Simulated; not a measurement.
# Effect of isotropic strain +0.50 % on PbS

Consider PbS in the rock salt structure (space group Fm-3m, No. 225; a = 5.975 Å).

The change: the cell is scaled by 1.0050 in all directions, atoms relaxed at fixed cell.

The values are results of r2SCAN (PAW; 500 eV plane waves; scalar-relativistic without spin-orbit coupling), not measurements. k-mesh 10×10×10 (Γ-centred); smearing 0.05 eV (Fermi–Dirac).

```csv
quantity,base,changed,shift
space group,Fm-3m (No. 225),Fm-3m (No. 225),–
shortest interatomic distance,2.987 Å,3.002 Å,+0.015 Å
energy relative to the base (free energy F),0 meV/atom,+1.1 meV/atom,+1.1 meV/atom
pressure,-0.01 GPa,-0.85 GPa,-0.84 GPa
band gap,0.69 eV,0.75 eV,+0.053 eV
gap character,direct at L,direct at L,–
electron mass,"0.19 mₑ along k, 0.17 mₑ across (at L)","0.20 mₑ along k, 0.17 mₑ across (at L)",–
"valley order (the lowest conduction-band minima on the path, energy above the VBM, named in the base's zone)","L along ⟨111⟩ 0.69 eV; a point along ⟨110⟩, about 0.6 Å⁻¹ from Γ 1.58 eV","L along ⟨111⟩ 0.75 eV; a point along ⟨110⟩, about 0.6 Å⁻¹ from Γ 1.62 eV",–
```

Final structure:

```xyz
2
Lattice="0.0000 3.0023 3.0023 3.0023 0.0000 3.0023 3.0023 3.0023 0.0000" Properties=species:S:1:pos:R:3 pbc="T T T"
Pb     0.0000     0.0000     0.0000
S      3.0023     3.0023     3.0023
```

With Pb present, leaving out spin-orbit coupling can change the band edges. Masses are band curvatures over ±0.01 Å⁻¹ around the edge. Along k means along the line from Γ to the band edge. No phonon test of stability was made.
